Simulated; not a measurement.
**Defect calculation: F_Se in monolayer 1H WSe2**

Computed with PBE, PAW (plane waves to 420 eV). Set-up: 48-site cell; 3×3×1 Γ-centred k-points; start: the Se site; no spin–orbit coupling; energies good to tenths of an eV.

Neighbours after relaxation, in Å: of the F atom: W 2.17, W 2.17, W 2.80, Se 3.01, Se 3.01, Se 3.06.

```csv
charge,moment (μB),point group,largest move off a lattice site (Å)
0,1.0,Cs,0.51
```

Point groups are those of the whole cell at tolerances of 0.03 and 0.1 Å ("near" where only the looser one holds); none is given for unsettled states.

All states together cost about 4 core-hours (a rough figure).
